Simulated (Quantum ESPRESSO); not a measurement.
# Habitual settings against a tight run: Y (P6_3/mmc, 2 atoms in the cell)

Self-consistent single point.

```yaml
crystal:
  lattice:
    - [3.70704, 0.00000, 0.00000]
    - [-1.85352, 3.21039, 0.00000]
    - [0.00000, 0.00000, 5.98322]
  atoms:
    - { symbol: Y, position: [0.33333, 0.66667, 0.25000], spin: 1.0 }
    - { symbol: Y, position: [0.66667, 0.33333, 0.75000], spin: 1.0 }
```
(The spins are starting values, not results.)

Level of theory: PBE, SSSP 1.1.2 efficiency (PBE) pseudopotentials (plane waves; Quantum ESPRESSO 7.5).

Base settings: ecutwfc = 40 Ry; ecutrho = 320 Ry; occupations = smearing; smearing = methfessel-paxton; degauss = 0.0147 Ry; nspin = 2; potentials = {Y: Y_pbe_v1.uspp.F.UPF}; K_POINTS = automatic 12 12 7 0 0 0; conv_thr = 1e-10 Ry; mixing_beta = 0.3.

Tight run (finer mesh or higher cutoff; not a proven limit): ecutwfc: 40 Ry → 56 Ry; ecutrho: 320 Ry → 448 Ry; conv_thr: 1e-10 Ry → 7.3e-11 Ry; K_POINTS: automatic 12 12 7 0 0 0 → automatic 17 17 10 0 0 0. It gave Fermi level (on the code's own zero) 8.66 eV; pressure -2.76 GPa; size of the cell's spin moment 0.89 μB; site moments (μB, in the program's spheres or projections) Y 0.27, Y 0.27.

Quick runs, as changes from the base:
- A: the base itself
- B: ecutwfc: 40 Ry → 28 Ry; ecutrho: 320 Ry → 224 Ry; K_POINTS: automatic 12 12 7 0 0 0 → automatic 8 8 8 0 0 0
- C: ecutwfc: 40 Ry → 24 Ry; ecutrho: 320 Ry → 192 Ry; smearing: methfessel-paxton → gaussian; degauss: 0.0147 Ry → 0.0099958 Ry; pseudopotentials: {Y: Y_pbe_v1.uspp.F.UPF} → {Y: y_lda_v1.4.uspp.F.UPF}; K_POINTS: automatic 12 12 7 0 0 0 → automatic 1 1 1 0 0 0 [LDA (PZ)]

Energies are extrapolated to zero smearing width, which holds to low order in the width alone (under cold and Methfessel-Paxton smearing the free energy itself is taken).

Dashes: energy of C, another energy zero; time of C, under 30 s.

† marks runs with another functional, U, potentials or spin treatment: their distance from the tight run is not a convergence error alone.

The count of work is k-points × plane waves × bands × iterations; it is no time. Core times come from one kind of shared machine and are given to one figure; runs under 30 s give none.

The starting cell comes from a database of computed structures (which also holds hypothetical and non-ambient phases and stackings), without a prior relaxation at this level. Its lattice was rescaled by a random factor within 2.5 % of one. The magnetic order is the one reached from the typed start; others were not searched systematically. Real yttrium is a paramagnet without a spontaneous moment: the ferromagnetic moment here is what PBE gives in this stretched cell (negative pressure), not a property of the metal.

| run | energy less tight (meV/atom) | pressure less tight (GPa) | size of the net moment less tight (μB/atom) | count of work / tight | core time / tight (rough) |
|---|---|---|---|---|---|
| A | 4.3 | -0.02 | -0.01 | 0.23 | 0.3 |
| B | 21.9 | -0.53 | 0.03 | 0.096 | 0.1 |
| C† | – | 6.16 | -0.45 | 0.0011 | – |

Among the runs at the tight run's level, the energy misses run from 4.3 to 21.9 meV/atom.

Left out of this page: 3 runs of the series outside the window shown, repeating another row's setting, or not comparable.
